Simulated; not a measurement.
# How the band gap of zinc-blende RbBr (model structure) moves with the method

No measured value is used here.

```
level (code)     value (eV)  cell (Å³/atom)
---------------  ----------  --------------
LDA           3.92           51.85
PBE           4.05           59.13
PBEsol        4.16           55.77
r²SCAN        4.65           57.90
PBE0          5.90           57.90
```

Computed values are for a static lattice. Spin–orbit coupling is included only where a level's name says +SOC; with heavier elements it mostly lowers gaps and can invert bands.  LDA, PBE, PBEsol, r²SCAN, PBE0: the gap is read on the k mesh or supercell of the run alone and can be too large. Values are at the level's own relaxed cell; PBE0 at the r²SCAN cell. K meshes differ between the levels. The program's density-functional and Hartree–Fock values are scalar-relativistic unless marked +SOC, with PAW data made under PBE.

A model structure was made by putting elements into a prototype or built by hand; it is no filed structure, need not be a known phase, and can be a saddle point held by its symmetry.

The program is a quantum-chemistry and plane-wave code.
